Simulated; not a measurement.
A 95-atom cell of Sn on the Ga site + N vacancy in wurtzite GaN, charge +2, off equilibrium (a step of a relaxation). Level of theory: PBE, PAW (plane waves to 420 eV). 2×2×2 shifted k-points, no spin polarisation. The relaxation began from the geometry relaxed at the charge before, with small random moves.

```
95
Lattice="9.655 0.000 0.000 0.000 11.149 0.000 0.000 0.000 10.486" Properties=species:S:1:pos:R:3 pbc="T T T"
Sn     0.008     1.865     5.459
Ga     0.000     3.742     2.594
Ga     1.627     0.918     2.592
Ga     1.657     4.697     5.226
N      0.004     1.863     2.002
N      0.002     3.778     4.587
N      1.656     0.901     4.587
N      1.613     4.649     1.970
Ga     0.001     1.861    10.506
Ga    -0.003     3.935     7.927
Ga     1.763     0.821     7.922
Ga     1.635     4.662    10.491
N     -0.002     3.712     9.848
N      1.602     0.926     9.851
N      1.627     4.653     7.206
Ga     0.000     7.430     5.231
Ga     0.002     9.282     2.616
Ga     1.616     6.516     2.606
Ga     1.632    10.162     5.231
N      0.001     7.433     1.970
N      0.002     9.290     4.590
N      1.616     6.526     4.583
N      1.612    10.214     1.975
Ga     0.000     7.423    10.490
Ga    -0.002     9.263     7.871
Ga     1.621     6.536     7.868
Ga     1.611    10.185    10.498
N     -0.002     7.420     7.206
N      0.001     9.284     9.835
N      1.609     6.506     9.833
N      1.607    10.191     7.200
Ga     3.267     1.871     5.243
Ga     3.224     3.719     2.610
Ga     4.829     0.922     2.611
Ga     4.830     4.654     5.231
N      3.222     1.858     1.968
N      3.217     3.716     4.588
N      4.832     0.922     4.587
N      4.827     4.642     1.970
Ga     3.238     1.873    10.490
Ga     3.226     3.720     7.868
Ga     4.827     0.906     7.873
Ga     4.828     4.655    10.485
N      3.221     1.861     7.202
N      3.222     3.717     9.834
N      4.829     0.924     9.835
N      4.823     4.640     7.204
Ga     3.234     7.431     5.229
Ga     3.229     9.281     2.608
Ga     4.829     6.503     2.608
Ga     4.831    10.215     5.230
N      3.222     7.433     1.965
N      3.232     9.284     4.585
N      4.830     6.499     4.583
N      4.830    10.221     1.971
Ga     3.228     7.427    10.484
Ga     3.247     9.259     7.871
Ga     4.826     6.497     7.859
Ga     4.830    10.214    10.491
N      3.223     7.426     7.202
N      3.221     9.289     9.835
N      4.828     6.501     9.828
N      4.829    10.215     7.206
Ga     6.403     1.868     5.236
Ga     6.430     3.719     2.614
Ga     8.036     0.920     2.585
Ga     8.006     4.699     5.227
N      6.436     1.859     1.971
N      6.440     3.713     4.590
N      8.008     0.901     4.598
N      8.042     4.650     1.971
Ga     6.418     1.874    10.492
Ga     6.415     3.715     7.868
Ga     7.888     0.816     7.931
Ga     8.019     4.662    10.494
N      6.434     1.862     7.211
N      6.434     3.716     9.834
N      8.052     0.926     9.857
N      8.024     4.658     7.204
Ga     6.424     7.432     5.229
Ga     6.430     9.283     2.611
Ga     8.040     6.516     2.606
Ga     8.034    10.165     5.225
N      6.434     7.433     1.965
N      6.429     9.286     4.585
N      8.042     6.524     4.582
N      8.049    10.214     1.977
Ga     6.429     7.429    10.485
Ga     6.410     9.261     7.870
Ga     8.030     6.535     7.869
Ga     8.047    10.184    10.498
N      6.431     7.428     7.202
N      6.436     9.290     9.835
N      8.045     6.506     9.834
N      8.055    10.191     7.206
```

**Question.** Which atoms (counted from 1) feel the largest forces, and how much energy is released by the end of this relaxation?

**Answer.** 
```tsv
atom	Fx	Fy	Fz	size (eV/Å)
Ga32	-0.29	-0.14	-0.40	0.52
Sn1	-0.01	-0.02	0.45	0.45
Ga4	-0.38	-0.19	-0.10	0.43
Ga67	0.30	-0.25	-0.11	0.40
```
Relaxation lowers the energy by 0.083 eV.
